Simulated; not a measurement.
A structure of silicene on silicene on silicene on silicene (sheets stacked without a sideways shift, so each facing atom lies in line with the far atom of the neighbouring buckled sheet; silicene a predicted or substrate-bound sheet, here free) off equilibrium:

```
CELL_PARAMETERS angstrom
      3.84708     0.00000     0.00000
     -1.92354     3.33167     0.00000
      0.00000     0.00000    29.81000
ATOMIC_POSITIONS crystal
  Si 0.33333 0.66667 0.30191
  Si 0.66667 0.33333 0.31667
  Si 0.33333 0.66667 0.42905
  Si 0.66667 0.33333 0.44381
  Si 0.33333 0.66667 0.55619
  Si 0.66667 0.33333 0.57095
  Si 0.33333 0.66667 0.68333
  Si 0.66667 0.33333 0.69809
```

Computed with PBE+D3(BJ) (plane waves to 420 eV, PAW). Scalar-relativistic, without spin–orbit coupling. Its k-point mesh 12×12×1, Fermi–Dirac width 0.05 eV. A dipole correction is on.

Question: What forces act on the atoms (eV/Å, in the order given)?

Answer: 
| atom | Fx | Fy | Fz |
|---|---|---|---|
| Si1 | 0.000 | 0.000 | -0.064 |
| Si2 | 0.000 | 0.000 | 0.332 |
| Si3 | 0.000 | 0.000 | -0.222 |
| Si4 | 0.000 | 0.000 | 0.448 |
| Si5 | 0.000 | 0.000 | -0.448 |
| Si6 | 0.000 | 0.000 | 0.222 |
| Si7 | 0.000 | 0.000 | -0.332 |
| Si8 | 0.000 | 0.000 | 0.064 |
